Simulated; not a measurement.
Hypothetical P-62m Y3Si5, response to strain

Base system: Y3Si5 (space group P-62m, No. 189; a = 6.5914 Å, c = 4.1888 Å; a hypothetical phase, not in the database extracts checked). Axes: x lies along a and z along c of the hexagonal cell.

Strains are applied to the cell and any free atomic positions relax; under biaxial strain the out-of-plane vector relaxes too.

Levels (PAW): PBE (420 eV, no SOC); PBEsol (420 eV, no SOC).

The base cell above is that of PBE; each level relaxes its own structures.

Notes on the quantities. pressure: mean of the normal stresses, compression positive.

```json
[
 {"case": "biaxial strain −0.32 %, plane normal [001], relaxed out of plane", "pressure, PBE": "0.3 GPa", "pressure, PBEsol": "0.3 GPa"},
 {"case": "isotropic strain −2.38 %", "pressure, PBE": "6.8 GPa", "pressure, PBEsol": "7.7 GPa"},
 {"case": "isotropic strain +3.17 %", "pressure, PBE": "-6.1 GPa", "pressure, PBEsol": "-6.7 GPa"},
 {"case": "isotropic strain +3.58 %", "pressure, PBE": "-6.7 GPa", "pressure, PBEsol": "-7.3 GPa"}
]
```

The two levels differ by at most about 0.9 GPa. They put the cases in the same order.

Without a gap, meshes like the base's 8×8×11 leave anisotropic stresses uncertain by several tenths of a GPa, and small strain energies with them. Stability against distortions was not tested. The final runs are not spin-polarised. An odd electron count without spin: Y3Si5.
